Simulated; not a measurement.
## Response to strain in P-6m2 Ti2InB2

Base system: Ti2InB2 (space group P-6m2, No. 187; a = 3.082 Å, c = 7.936 Å; a known layered ternary boride, relaxed here). Axes: x lies along a and z along c of the hexagonal cell.

Strains are applied to the cell and any free atomic positions relax; under biaxial strain the out-of-plane vector relaxes too.

Computed with Kohn–Sham DFT with the PBE functional, run with PAW and 420 eV plane waves, no SOC.

Notes on the quantities. pressure: mean of the normal stresses, compression positive.

```csv
variant,pressure,shortest interatomic distance,space group
base,0.0 GPa,1.779 Å,P-6m2 (No. 187)
"biaxial strain −2.73 %, plane normal [001], relaxed out of plane",…,…,P-6m2 (No. 187)
"biaxial strain +1.35 %, plane normal [001], relaxed out of plane",-3.3 GPa,1.803 Å,P-6m2 (No. 187)
"biaxial strain +1.63 %, plane normal [001], relaxed out of plane",-3.9 GPa,1.808 Å,P-6m2 (No. 187)
tensor shear ε_xz = +2.27 %,0.3 GPa,1.779 Å,C2 (No. 5)
```

Task: Some entries are withheld; estimate them.

Result: 
- biaxial strain −2.73 %, plane normal [001], relaxed out of plane, pressure: 7.9 GPa
- biaxial strain −2.73 %, plane normal [001], relaxed out of plane, shortest interatomic distance: 1.731 Å

Without a gap, meshes like the base's 17×17×6 leave anisotropic stresses uncertain by several tenths of a GPa, and small strain energies with them. No phonon test of stability was made. The final runs are not spin-polarised. An odd electron count without spin: Ti2InB2.
